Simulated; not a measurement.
Start from ZrB2 (space group P6/mmm, No. 191; relaxed with 0.1 eV smearing).

```yaml
crystal:
  lattice:
    - [3.17143, 0.00000, 0.00000]
    - [-1.58572, 2.74654, 0.00000]
    - [0.00000, 0.00000, 3.54182]
  atoms:
    - { symbol: Zr, position: [0.00000, 0.00000, 0.00000] }
    - { symbol: B, position: [0.66667, 0.33333, 0.50000] }
    - { symbol: B, position: [0.33333, 0.66667, 0.50000] }
```

Cartesian axes are those of the cell as printed.

All numbers come from DFT with PBE, PAW potentials and a 420 eV plane-wave cutoff, without spin-orbit coupling.

Before the change:

```
Property                         Value
-----------------------------  -------
Shortest interatomic distance  1.831 Å
```

It is then changed as follows: uniaxial strain ε_xx = +1.50 %, all other strain components held at zero; the atoms relax in the strained cell.

Task: What happens to the shortest interatomic distance and stress?

Result: The shortest interatomic distance decreases by 0.003 Å, from 1.831 Å to 1.828 Å; the stress (xx, yy, zz, yz, xz, xy; compression positive) is (-8.0, -0.8, -1.7, 0.0, 0.0, 0.0) GPa.

No phonon test of stability was made. All final runs are without spin polarisation.
